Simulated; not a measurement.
```xyz
28
Lattice="4.0292 0.0000 0.0000 0.0000 4.0292 0.0000 0.0000 0.0000 39.9232" Properties=species:S:1:pos:R:3 pbc="T T T"
Mg     0.0000     0.0000     0.0106
S      2.0146     0.0000     1.4406
Mg     2.0146     2.0146     2.8674
S      0.0000     2.0146     4.2900
Mg     0.0000     0.0000     5.7148
S      2.0146     0.0000     7.1376
Mg     2.0146     2.0146     8.5624
S      0.0000     2.0146     9.9852
Mg     0.0000     0.0000    11.4101
S      2.0146     0.0000    12.8330
Mg     2.0146     2.0146    14.2580
S      0.0000     2.0146    15.6810
Mg     0.0000     0.0000    17.1061
S      2.0146     0.0000    18.5293
Mg     2.0146     2.0146    19.9544
S      0.0000     2.0146    21.3777
Mg     0.0000     0.0000    22.8030
S      2.0146     0.0000    24.2265
Mg     2.0146     2.0146    25.6519
S      0.0000     2.0146    27.0754
Mg     0.0000     0.0000    28.5009
S      2.0146     0.0000    29.9245
Mg     2.0146     2.0146    31.3501
S      0.0000     2.0146    32.7738
Mg     0.0000     0.0000    34.1983
S      2.0146     0.0000    35.6156
Zn     2.0146     2.0146    36.9116
Se     0.0000     2.0146    38.3488
```

Level of theory: PBE (plane waves to 420 eV, PAW). Scalar-relativistic, without spin–orbit coupling; PBE gaps are too small against experiment. Its k-point mesh 6×6×1, Fermi–Dirac width 0.01 eV.

Problem. This cell holds two materials in layers. Name them, and give its gap.

Solution. A (001) superlattice of 13 double layers of MgS and 1 of ZnSe (both in the zinc blende type), in-plane lattice that of MgS; the cell holds Mg13S13Zn1Se1; its two interfaces are unlike, and offsets are their mean (MgS held in this type, which need not be the stable form).
* **strain of bulk ZnSe held on this lattice, in plane and along the normal**: -0.60 %, then +0.65 %
* **PBE gap of the superlattice over the mesh and listed points off it**: 2.62 eV
